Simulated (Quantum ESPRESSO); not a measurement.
Output of a Quantum ESPRESSO run (abridged):

```
     Message from routine setup:
     using ibrav=0 with symmetry is DISCOURAGED, use correct ibrav instead
     G-vector sticks info
     --------------------
     sticks:   dense  smooth     PW     G-vecs:    dense   smooth      PW
     Sum        1649    1649    465                50541    50541    7497

     bravais-lattice index     =            0
     lattice parameter (alat)  =       8.6101  a.u.
     unit-cell volume          =     638.3086 (a.u.)^3
     number of atoms/cell      =            2
     number of atomic types    =            2
     number of electrons       =        16.00
     number of Kohn-Sham states=           12
     kinetic-energy cutoff     =      70.0000  Ry
     charge density cutoff     =     280.0000  Ry
     scf convergence threshold =      1.0E-09
     mixing beta               =       0.7000
     number of iterations used =            8  plain     mixing
     Exchange-correlation= PBESOL
                           (   1   4  10   8   0   0   0)

     crystal axes: (cart. coord. in units of alat)
               a(1) = (   1.000000   0.000000   0.000000 )
               a(2) = (   0.000000   1.000000   0.000000 )
               a(3) = (   0.000000   0.000000   1.000000 )

     reciprocal axes: (cart. coord. in units 2 pi/alat)
               b(1) = (  1.000000  0.000000  0.000000 )
               b(2) = (  0.000000  1.000000  0.000000 )
               b(3) = (  0.000000  0.000000  1.000000 )

     ./Cs.upf
     Pseudo is Norm-conserving + core correction, Zval =  9.0
     Using radial grid of 2384 points,  8 beta functions with:

     ./I.upf
     Pseudo is Norm-conserving + core correction, Zval =  7.0
     Using radial grid of 1182 points,  8 beta functions with:

     atomic species   valence    mass     pseudopotential
     Cs                9.00   132.90550     Cs( 1.00)
     I                 7.00   126.90450     I ( 1.00)

      8 Sym. Ops. (no inversion) found

   Cartesian axes

     site n.     atom                  positions (alat units)
         1        Cs     tau(   1) = (   0.0000000   0.0000000   0.0109740  )
         2        I      tau(   2) = (   0.5000000   0.5000000   0.5000000  )

     number of k points=    18  Fermi-Dirac smearing, width (Ry)=  0.0007
                       cart. coord. in units 2pi/alat
        k(    1) = (   0.0000000   0.0000000   0.0000000), wk =   0.0160000
        k(    2) = (   0.0000000   0.0000000   0.2000000), wk =   0.0320000
        k(    3) = (   0.0000000   0.0000000   0.4000000), wk =   0.0320000
   [... 15 lines left out ...]

     Dense  grid:    50541 G-vectors     FFT dimensions: (  45,  45,  45)

     Initial potential from superposition of free atoms

     starting charge      15.9634, renormalised to      16.0000

     Self-consistent Calculation

     iteration #  1     ecut=    70.00 Ry     beta= 0.70
     Davidson diagonalization with overlap
     ethr =  1.00E-02,  avg # of iterations =  5.2

     Threshold (ethr) on eigenvalues was too large:
     Diagonalizing with lowered threshold

     Davidson diagonalization with overlap
     ethr =  1.67E-04,  avg # of iterations =  6.3

     total energy              =     -72.86435729 Ry
     estimated scf accuracy    <       0.02546484 Ry

     iteration #  2     ecut=    70.00 Ry     beta= 0.70
     Davidson diagonalization with overlap
     ethr =  1.59E-04,  avg # of iterations =  3.1

     total energy              =     -72.87183886 Ry
     estimated scf accuracy    <       0.00456748 Ry

     iteration #  3     ecut=    70.00 Ry     beta= 0.70
     Davidson diagonalization with overlap
     ethr =  2.85E-05,  avg # of iterations =  4.4

     total energy              =     -72.87277871 Ry
     estimated scf accuracy    <       0.00011673 Ry

   [... 2 blocks of this kind left out ...]

     iteration #  6     ecut=    70.00 Ry     beta= 0.70
     Davidson diagonalization with overlap
     ethr =  7.00E-10,  avg # of iterations =  5.6

     total energy              =     -72.87284975 Ry
     estimated scf accuracy    <          3.8E-09 Ry

     iteration #  7     ecut=    70.00 Ry     beta= 0.70
     Davidson diagonalization with overlap
     ethr =  2.35E-11,  avg # of iterations =  4.9

     End of self-consistent calculation

          k = 0.0000 0.0000 0.0000 (  6355 PWs)   bands (ev):

   -17.2597  -7.6199  -3.9335  -3.9335  -3.9330   3.0002   3.0014   3.0014
     6.8215   7.1759   7.1812  10.8740

          k = 0.0000 0.0000 0.2000 (  6351 PWs)   bands (ev):

   -17.2508  -7.6230  -3.9912  -3.9104  -3.9104   2.3510   2.9482   2.9482
     7.4147   7.6146   8.0557  10.7463

   [... 16 blocks of this kind left out ...]

     the Fermi energy is     3.8906 ev

!    total energy              =     -72.87284975 Ry
     estimated scf accuracy    <          1.2E-10 Ry
     smearing contrib. (-TS)   =       0.00000000 Ry
     internal energy E=F+TS    =     -72.87284975 Ry

     The total energy is F=E-TS. E is the sum of the following terms:
     one-electron contribution =      -4.66294128 Ry
     hartree contribution      =       8.01645445 Ry
     xc contribution           =     -21.65572619 Ry
     ewald contribution        =     -54.57063674 Ry

     convergence has been achieved in   7 iterations

     Forces acting on atoms (cartesian axes, Ry/au):

     atom    1 type  1   force =     0.00000000    0.00000000   -0.00127193
     atom    2 type  2   force =     0.00000000    0.00000000    0.00127193

     Total force =     0.001799     Total SCF correction =     0.000006

          total   stress  (Ry/bohr**3)                   (kbar)     P=       -3.95
  -0.00002675   0.00000000   0.00000000           -3.93        0.00        0.00
   0.00000000  -0.00002675   0.00000000            0.00       -3.93        0.00
   0.00000000   0.00000000  -0.00002696            0.00        0.00       -3.97

   JOB DONE.
```

Q: Write an input that gives this output.

A: Other spellings and defaults could give the same log, and not every line can be read from it. The input that was run (DFT, PBEsol, plane waves, PseudoDojo standard norm-conserving (PBESOL) pseudopotentials):

```fortran
&CONTROL
   calculation = 'scf'
   outdir = './out'
   pseudo_dir = './'
   tprnfor = .true.
   tstress = .true.
/
&SYSTEM
   ibrav = 0
   nat = 2
   ntyp = 2
   ecutwfc = 70
   occupations = 'smearing'
   smearing = 'fermi-dirac'
   degauss = 0.000734986
/
&ELECTRONS
   conv_thr = 1.0d-9
/
ATOMIC_SPECIES
Cs   132.9055  Cs.upf
I    126.9045  I.upf
ATOMIC_POSITIONS {crystal}
Cs    0.000000000    0.000000000    0.010974000
I     0.500000000    0.500000000    0.500000000
K_POINTS {automatic}
5 5 5  0 0 0
CELL_PARAMETERS {angstrom}
   4.556290000     0.000000000     0.000000000
   0.000000000     4.556290000     0.000000000
   0.000000000     0.000000000     4.556290000
```

The starting cell has typed, rounded lattice constants, without a prior relaxation at this level. Its lattice was rescaled by up to half a per cent. One atom was moved a little off its site on purpose.
